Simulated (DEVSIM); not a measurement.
Device: Pt/Ta2O5/p-Si capacitor, at 300 K.

Layer 1 from the left is Ta2O5, thickness (nm) 2.10. Layer 2 from the left is Si, thickness (nm) 4400, Na (cm⁻³) 1.7e16.

Metal gate on the left, work function 5.6 eV. Fixed charge at the semiconductor interface -2e10 cm⁻² (in units of +e); interface traps 3e11 cm⁻² eV⁻¹, uniform in energy, neutral level at 0.5 of the gap above the valence band.

This is a model device: material constants are rounded textbook-type values typed into the input, and sizes, dopings and lifetimes were drawn at random. Values at 300 K.

Ta2O5: gap (eV) 4.4, affinity (eV) 3.3, permittivity 24. Si: gap (eV) 1.124, affinity (eV) 4.05, permittivity 11.7, Nc (cm⁻³) 2.86e19, Nv (cm⁻³) 3.1e19.

DEVSIM, 1D Poisson equation in equilibrium, Boltzmann statistics, complete ionisation; no quantum confinement or tunnelling. Metal contacts follow the ideal Schottky-Mott rule: no Fermi-level pinning, no interface dipoles.

Problem. What does the simulation give for the flat-band voltage, the minimum of the low-frequency capacitance, the threshold voltage (band bending 2φF)?

Solution. flat-band voltage 0.62 V; minimum of the low-frequency capacitance 0.0975 μF/cm²; threshold voltage (band bending 2φF) 1.37 V.
